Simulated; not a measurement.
System: MgCdO2 (model structure, started from the ScAlN2 type, P3m1, No. 156, 4 atoms in the cell). Method: dielectric-dependent PBEsol hybrid (PAW).

Settings: plane-wave cutoff 460 eV, 9×9×6 k mesh (along the axes of the cell as run), Fermi–Dirac smearing 0.01 eV, exact-exchange fraction 0.215 as found, scalar-relativistic PAW data made under PBE.

Cell (relaxed with PBEsol):

```cif
data_CdMgO2
_chemical_formula_sum 'Cd1 O2 Mg1'
_space_group_name_H-M_alt 'P 1'
_space_group_IT_number 1
_cell_length_a 3.39537
_cell_length_b 3.39537
_cell_length_c 5.59162
_cell_angle_alpha 90.000
_cell_angle_beta 90.000
_cell_angle_gamma 120.000
loop_
_space_group_symop_operation_xyz
  'x, y, z'
loop_
_atom_site_label
_atom_site_type_symbol
_atom_site_fract_x
_atom_site_fract_y
_atom_site_fract_z
_atom_site_occupancy
Cd1 Cd 0.33333 0.66667 0.01229 1
O1 O 0.33333 0.66667 0.40429 1
Mg1 Mg 0.66667 0.33333 0.50186 1
O2 O 0.66667 0.33333 0.85156 1
```

What does this level give for the band gap?


- band gap = 2.54 eV (on the SCF k mesh)

Note: the relaxation could raise the start's symmetry but not lower it, so the cell can be a saddle point; cell and atoms aren't relaxed at this level (largest force component 0.15 eV/Å, pressure -2.4 GPa).

Spin–orbit coupling is not included.

The computed numbers hold no vibrational or temperature effects.

Computing time: roughly 4 core-minutes.

A model structure was made by putting elements into a prototype or built by hand; it is no filed structure, need not be a known phase, and can be a saddle point held by its symmetry.
